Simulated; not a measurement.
Response to strain in CdGa2Se4

Start from CdGa2Se4 (space group I-4, No. 82).

```xyz
7
Lattice="-2.8631 2.8631 5.3905 2.8631 -2.8631 5.3905 2.8631 2.8631 -5.3905" Properties=species:S:1:pos:R:3 pbc="T T T"
Se     1.5862     1.4632     1.5078
Se     1.4632     4.1401    -1.5078
Se     1.2769     1.3999     6.8983
Se     1.3999    -1.2769     3.8827
Ga     0.0000     2.8631     2.6952
Ga     0.0000     0.0000     5.3905
Cd     0.0000     0.0000     0.0000
```

Cartesian axes are those of the cell as printed.

Strains are applied to the cell and any free atomic positions relax.

Level of theory: PBEsol (PAW; 420 eV plane waves; no SOC).

Notes on the quantities. energy relative to the base: free energy F.

| change | largest internal atomic displacement | band gap | shortest interatomic distance | energy relative to the base |
|---|---|---|---|---|
| base | – | 1.37 eV | 2.422 Å | 0 meV/atom |
| uniaxial strain ε_zz = +0.75 % | – | 1.35 eV | 2.425 Å | +0.2 meV/atom |
| uniaxial strain ε_zz = +1.50 % | 0.015 Å | 1.33 eV | 2.428 Å | +0.9 meV/atom |
| uniaxial strain ε_zz = +2.25 % | 0.023 Å | 1.32 eV | 2.431 Å | +2.1 meV/atom |
| uniaxial strain ε_zz = +3.00 % | 0.031 Å | 1.30 eV | 2.434 Å | +3.7 meV/atom |

No phonon test of stability was made.
